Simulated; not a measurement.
# Amorphous silicon (Si64)

Preparation: random packing, a CHGNet melt and quench, and a DFT relaxation. The hot cell started wider than the set density and was brought back towards it in steps. It is the lowest in DFT energy of 2 quenches. It is a model cell: composition and starting density were chosen by hand, and all elements were melted together. No dispersion term was used.

Computed with PBE, scalar-relativistic without spin-orbit coupling (plane waves to 420 eV, PAW). Geometry, pressure, stress and energy are those of the PBE run. Its sampling: a 2×2×2 Γ-centred mesh; Fermi-Dirac width 0.05 eV; no spin polarisation. The levels at the Fermi energy are partly filled. A closed spacing in one fast-quenched cell at PBE doesn't show the material to be a metal.

| Item | Result |
|---|---|
| Number of atoms in the cell | 64 |
| Density (volume relaxed, without dispersion) | 2.30 g/cm³ |
| Volume per atom | 20.31 Å^3 |
| Pressure on a 2×2×2 Γ-centred mesh | 0.14 GPa |
| Largest force and stress component on that mesh (the relaxation ran on one k-point at (1/4, 1/4, 1/4)) | 0.26 eV/Å and 0.4 GPa |
| Energy relative to silicon (lowest mix at this level among the phases computed, not always the ambient ones) | 0.305 eV/atom |
| Gap on a 2×2×2 Γ-centred mesh (PBE) | within the smearing (under twice its width) |

Bonds are counted up to Si-Si 2.72 Å.

```
Property                                                         Result
-----------------------  ----------------------------------------------
Mean coordination of Si  4.09 (2 with 3, 55 with 4, 6 with 5, 1 with 6)
Mean Si-Si bond                   2.403 Å (spread 0.078 Å, 131 counted)
Bond angle at Si                              mean 107.6°, spread 17.2°
```

Its density started from a set value of 2.35 g/cm³. The quench (nominally 120 K/ps over its main leg) was far faster than any real one, so the model tends to hold more defects than a real film. A cell of this size samples the disorder only roughly. Volume and shape were free in the relaxation. On a 2×2×2 Γ-centred mesh force components of up to 0.26 eV/Å stay, since the relaxation ran on one k-point at (1/4, 1/4, 1/4).
